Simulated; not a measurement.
## N on the 1x1 (110) surface of bcc Mo, one in a 2x1 cell, started at the site 'hollow Mo-Mo-Mo'

Method: PBE (plane waves to 420 eV, PAW).

Set-up: 9 atoms, 6.5 Å thick at the start under the adsorbate (thin: gaps and levels are the slab's own); mesh 6x12x1; 0.1 eV smearing; dipole correction on; 4 atoms held, the rest relaxed; no symmetry held; no spin, no spin-orbit, no U, no dispersion correction. At the end it is bonded to 3 Mo. In PBE it is, or lies within 0.03 eV of, the lowest of the starts that converged.

- adsorption energy against ½ N2(g) = -1.39 eV
- work function of the top face = 5.51 eV
- change of the work function = 0.92 eV
- change of the step from the bottom to the top vacuum level, against the clean slab = 1.02 eV
- energy released by relaxation from the start = 1.88 eV (hangs on the height at which N was first set; the largest move of any atom was 0.45 Å)
- height of the binding atom over the mean of the host atoms within 0.3 Å of the top one = 1.059 Å
- two shortest bonds of the binding atom = Mo at 1.93 Å, Mo at 1.96 Å
- largest move of a host atom = 0.15 Å
- cost = around 4 core-minutes (rough)

A negative adsorption energy means that the adsorbate is more stable on the surface than in its reference.
